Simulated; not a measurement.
Pressure series in GaAgSe2

The parent structure is GaAgSe₂ in the chalcopyrite structure (space group I-42d, No. 122).

```
GaAgSe2
1.0
   -2.95827     2.95827     5.55152
    2.95827    -2.95827     5.55152
    2.95827     2.95827    -5.55152
Ag Ga Se
2 2 4
Cartesian
  0.00000   2.95827   2.77576
  0.00000   0.00000   0.00000
  2.95827   0.00000   2.77576
  0.00000   0.00000   5.55152
  1.47914   1.62773  -1.38788
  1.47914   1.33055   4.16364
  4.28882   1.47914   1.38788
 -1.33055   1.47914   6.93940
```

Cell and atoms are relaxed at each pressure.

Method: PBEsol, PAW, cutoff 420 eV, no SOC.

Computed cases, in order: 0 GPa (base); pressure 3 GPa; pressure 7 GPa; pressure 15 GPa; pressure 30 GPa; pressure 50 GPa; pressure 75 GPa; pressure 100 GPa.

Task: Between which two neighbouring cases does the band gap open or close?

Result: Between pressure 7 GPa (0.50 eV) and pressure 15 GPa (zero). The whole series: 0 GPa (base): 0.23 eV; pressure 3 GPa: 0.35 eV; pressure 7 GPa: 0.50 eV; pressure 15 GPa: zero; pressure 30 GPa: zero; pressure 50 GPa: zero; pressure 75 GPa: zero; pressure 100 GPa: zero.

The mesh was chosen for an insulator and is coarse for the gapless case. From pressure 15 GPa on, the axis ratios lie over 15 % from the base's, so the cell there is far from its starting form. Load acts through the strain it causes; cell and atoms are relaxed under it. Stability against distortions was not tested. No other phases were tried under pressure. All final runs are without spin polarisation. Along this pressure series the structure jumps between pressure 7 GPa and pressure 15 GPa, where the gap closes, and again between pressure 15 GPa and pressure 30 GPa. The gapless cells are thus other forms than the chalcopyrite one, and the gap doesn't close by smooth compression. The zero or small gap of GaAgSe2 can change with the level of theory.
